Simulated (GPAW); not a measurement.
**How a calculation on Li₃YBi₂ (P1, 6 atoms in the cell) responds to its settings**

```
Li3YBi2
1.0
    4.63800     0.00000     0.00000
   -2.31900     4.01663     0.00000
    0.00000     0.00000     7.32432
Li Y Bi
3 1 2
Direct
  0.64010   0.29602   0.34489
  0.34938   0.68031   0.64754
  0.00371   0.00817   0.50501
  0.02119   0.01398   0.00860
  0.66418   0.31999   0.75611
  0.32144   0.68154   0.23785
```

Base run A: LDA (Perdew-Wang 92), GPAW PAW datasets LDA (gpaw-data 1.0.1) run with GPAW, self-consistent single point.

Its settings: mode = pw; ecut = 550 eV; xc = LDA; kpts = 4 4 3; mesh shift (steps) = 0 0 0; occupations.name = fermi-dirac; occupations.width = 0.05 eV; nbands = -14; convergence.forces = 0.001 eV/Å; symmetry.symmorphic = false; symmetry.tolerance = 0.0005; maxiter = 120.

The starting cell comes from a database of computed structures (which also holds hypothetical and non-ambient phases and stackings), without a prior relaxation at this level. Its atoms were displaced at random from the sites of space group no. 164. Without a gap this mesh is coarse (it stands for a supercell whose shortest vector is 19 Å).

ΔF is the free energy per atom less that of run A. 

Run A gave: pressure (GPa) -2.28; largest force (eV/Å) 0.814; iterations 31.

Runs:
- B: mixer.beta = 0.01
- C: mixer.beta = 0.02
- D: mixer.beta = 0.1
- E: mixer.beta = 0.15
- F: mixer.beta = 0.2
- G: mixer.beta = 0.3
- H: mixer.beta = 0.4

Which runs reach the base run's state, and which is quickest in iterations?

Runs B, C, D, E, F, G, H reached the same state as A (within 1 meV/atom). The fewest iterations to that state were 12 (H); the most were 55.

```json
[
 {"run": "A", "ΔF (meV/atom)": "0.00", "pressure (GPa)": "-2.28", "largest force (eV/Å)": "0.814", "iterations": "31"},
 {"run": "B", "ΔF (meV/atom)": "0.00", "pressure (GPa)": "-2.28", "largest force (eV/Å)": "0.818", "iterations": "55"},
 {"run": "C", "ΔF (meV/atom)": "0.00", "pressure (GPa)": "-2.29", "largest force (eV/Å)": "0.807", "iterations": "45"},
 {"run": "D", "ΔF (meV/atom)": "0.00", "pressure (GPa)": "-2.28", "largest force (eV/Å)": "0.816", "iterations": "19"},
 {"run": "E", "ΔF (meV/atom)": "0.00", "pressure (GPa)": "-2.28", "largest force (eV/Å)": "0.815", "iterations": "15"},
 {"run": "F", "ΔF (meV/atom)": "0.00", "pressure (GPa)": "-2.28", "largest force (eV/Å)": "0.815", "iterations": "14"},
 {"run": "G", "ΔF (meV/atom)": "0.00", "pressure (GPa)": "-2.28", "largest force (eV/Å)": "0.815", "iterations": "13"},
 {"run": "H", "ΔF (meV/atom)": "0.00", "pressure (GPa)": "-2.28", "largest force (eV/Å)": "0.815", "iterations": "12"}
]
```
